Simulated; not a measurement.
A computed series for CaSe: response to strain

The reference is CaSe in the rock salt structure (space group Fm-3m, No. 225; a = 5.958 Å). Axes: x, y, z lie along the cube axes.

Strains are applied to the cell and any free atomic positions relax.

The values are results of PBE, no spin-orbit coupling, not measurements.

Notes on the quantities. energy relative to the base: free energy F; pressure: mean of the normal stresses, compression positive.

```json
[
 {"variant": "base", "energy relative to the base": "0 meV/atom", "smallest direct gap": "3.00 eV", "band gap": "2.08 eV", "pressure": "0.00 GPa", "volume per atom": "26.44 Å³"},
 {"variant": "tensor shear ε_xy = +2.00 %", "energy relative to the base": "+3.6 meV/atom", "smallest direct gap": "2.82 eV", "band gap": "1.96 eV", "pressure": "0.01 GPa", "volume per atom": "26.43 Å³"},
 {"variant": "tensor shear ε_xy = +1.43 %", "energy relative to the base": "+1.8 meV/atom", "smallest direct gap": "2.88 eV", "band gap": "2.00 eV", "pressure": "0.01 GPa", "volume per atom": "26.43 Å³"},
 {"variant": "tensor shear ε_xy = +1.14 %", "energy relative to the base": "+1.2 meV/atom", "smallest direct gap": "2.90 eV", "band gap": "2.02 eV", "pressure": "0.01 GPa", "volume per atom": "26.43 Å³"},
 {"variant": "tensor shear ε_xy = +1.71 %", "energy relative to the base": "+2.6 meV/atom", "smallest direct gap": "2.85 eV", "band gap": "1.98 eV", "pressure": "0.01 GPa", "volume per atom": "26.43 Å³"},
 {"variant": "tensor shear ε_xy = +0.29 %", "energy relative to the base": "+0.1 meV/atom", "smallest direct gap": "2.97 eV", "band gap": "2.07 eV", "pressure": "0.00 GPa", "volume per atom": "26.44 Å³"},
 {"variant": "tensor shear ε_xy = +0.86 %", "energy relative to the base": "+0.7 meV/atom", "smallest direct gap": "2.93 eV", "band gap": "2.03 eV", "pressure": "0.00 GPa", "volume per atom": "26.43 Å³"},
 {"variant": "tensor shear ε_xy = +0.57 %", "energy relative to the base": "+0.3 meV/atom", "smallest direct gap": "2.95 eV", "band gap": "2.05 eV", "pressure": "0.00 GPa", "volume per atom": "26.44 Å³"}
]
```

Whether these cells are dynamically stable was not tested.
